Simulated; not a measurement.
## A computed series for Cu3N: element substitutions

The parent structure is Cu3N (space group Pm-3m, No. 221; a = 3.765 Å).

Each row replaces one element on all its sites; cell and atoms are relaxed.

Computed with an electronic-structure code, PBEsol, PAW, cutoff 420 eV, no spin-orbit coupling, earlier PAW set.

```
change   lattice parameter a  band gap
-------  -------------------  --------
base                376.5 pm      zero
Cu → Mo             400.8 pm      zero
N → B               386.5 pm      zero
N → As              450.4 pm   0.69 eV
```

Whether these cells are dynamically stable was not tested. As relaxed here, Mo3N and Cu3B are hypothetical phases, not in the database extracts checked. For Cu3As in this form, whether it has been made was not checked. All final runs are without spin polarisation. An odd electron count without spin: Mo3N. Gaps under 0.05 eV, about the width of the smearing, are given as zero. The zero or small gap of Cu3N can change with the level of theory.
